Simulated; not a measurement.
A periodic model of liquid or glassy (it is in mid-quench) Ti$_{30}$O$_{60}$: The frame is taken from the quench, at a set temperature of 1170 K (mean kinetic temperature of the ramp that ends there 1295 K), run with the CHGNet potential and a short-range wall. O atoms were pushed apart under 1.9 Å during the dynamics, to hinder bonds among them. The volume is set by the preparation, not predicted. It is a model cell: composition and starting density were chosen by hand, and all elements were melted together. The stretch lasted under a few ps.

```xyz
90
Lattice="10.6583 0.0000 0.0000 0.0000 10.6583 0.0000 0.0000 0.0000 10.6583" Properties=species:S:1:pos:R:3 pbc="T T T"
Ti    10.2397     5.6706     6.8650
Ti     7.3316     6.9844     2.7005
Ti     1.0894    10.1832     5.7392
Ti     5.8351    10.3720     6.5609
Ti     5.3765     2.8040     6.0048
Ti     5.5511     1.7440     0.4417
Ti     2.7652     4.4834     7.8192
Ti     3.8232     7.5965     6.1702
Ti     4.9530     8.4888     1.1923
Ti     2.6535     2.5758    10.5080
Ti     2.9293     0.3557     3.2490
Ti     1.6201     7.8304     8.3620
Ti     8.5127     6.6808    10.5825
Ti     0.0378     7.4415     3.9285
Ti     0.1761     1.6351     9.0893
Ti     7.9821     3.6978     9.7385
Ti     1.4012     4.1439     2.7812
Ti     5.0092     3.0156     3.0107
Ti     2.8073     0.6391     8.4354
Ti     8.3564     4.0248     2.4402
Ti     9.1544     9.5413     7.7519
Ti     6.4781     9.0020     9.2652
Ti     3.5097     6.4776     2.8549
Ti     0.5902     2.5535     5.5905
Ti     8.3567     0.9451     4.8769
Ti     8.0341     4.1097     5.3146
Ti     7.3272    10.6285     1.9071
Ti     6.9176     7.0286     6.2931
Ti     0.0413     0.1537     1.2731
Ti     1.2151     7.3398     0.8323
O      0.9093     4.2730     7.1645
O      1.0205     1.2504     0.0856
O      9.0918     7.6370     3.6817
O     10.0835     4.4838     2.9406
O      8.2919     0.0438     6.7297
O      5.2326     6.3519     6.3921
O      8.1145     0.0010     3.5664
O      8.1405     2.7431     3.8988
O      8.1993     5.4924     6.5644
O      7.0110     8.8641     1.9680
O      4.0439     2.6962     1.1027
O      7.7559     5.8174     1.4191
O      2.8694     4.3574     9.6528
O      4.2106     0.6918     7.0144
O      5.6789     3.8852     4.7020
O      0.4459     9.2129     4.1387
O      3.8677     1.8294     3.8877
O      8.6747     3.5669     0.6245
O      0.2304     6.2367     5.3806
O      7.6466     5.4046     3.7037
O      7.0935     7.6636     4.6713
O      3.8396     9.6674     2.2673
O      7.7369     7.9864     7.9877
O     10.3019     6.8864    10.5271
O      2.0228     9.7998     8.7420
O      9.7659     3.0014     9.0618
O      7.8536     8.5355    10.3801
O      1.7093     3.1963     4.3205
O      2.9039     6.4830     7.6036
O      1.3372     0.6353     2.3726
O     10.5944     8.9553     6.6899
O      3.4043     7.2596     4.4772
O      4.1339     3.3919     7.3111
O      2.1005     6.8253     9.8247
O      0.7077     9.0346     0.8406
O      1.3631     6.5064     2.6506
O      3.8536     1.2583     9.7726
O      3.5286     4.5804     2.6014
O      9.9871    10.5126     9.0583
O      6.1915     0.9150     5.1789
O      1.6079     3.5842     1.0979
O     10.4451     0.9743     4.8128
O      9.5874     3.3779     5.9745
O      8.3865     5.3202     9.1051
O      5.2355     8.8221     6.6968
O      1.8450     2.2473     8.8061
O      2.6561    10.2396     4.8017
O      6.5974     2.3563     9.7702
O      6.9164     3.1129     6.6285
O      5.2778     6.8064     2.3988
O     10.6346     6.9980     8.0794
O      6.2965    10.5842     8.4837
O      1.1697     1.0754     6.9579
O      5.0757     8.0558    10.1209
O      2.4188     8.5674     6.6993
O      5.9883     1.0917     2.4327
O      5.7366    10.4894     0.4699
O      3.0820     7.4850     1.4108
O      8.9535     0.5513     1.3844
O      6.5490     3.5920     1.7268
```

These are PBE, scalar-relativistic without spin-orbit coupling (plane waves to 420 eV, PAW) values and carry that method's errors. Sampling: the zone centre alone; Fermi-Dirac width 0.1 eV; no spin polarisation.

**Question.** What static pressure (without the ions' kinetic part) does the frame have on this sampling and cutoff?

**Answer.** -7.8 kbar

**Question.** Which atoms bear the largest forces, and how large is the r.m.s. force component?

**Answer.** Ti4 (6.63 eV/Å along [-0.02, 0.92, 0.40]), Ti2 (5.24 eV/Å along [-0.28, 0.39, 0.88]), Ti5 (4.59 eV/Å along [-0.56, -0.75, 0.36]), Ti19 (4.43 eV/Å along [0.59, -0.03, -0.81]), Ti13 (4.12 eV/Å along [0.47, 0.18, -0.86]), O33 (3.94 eV/Å along [-0.62, -0.13, -0.77]), Ti14 (3.82 eV/Å along [0.94, 0.27, 0.22]), O75 (3.72 eV/Å along [-0.18, -0.98, -0.11]). The r.m.s. component is 1.39 eV/Å.
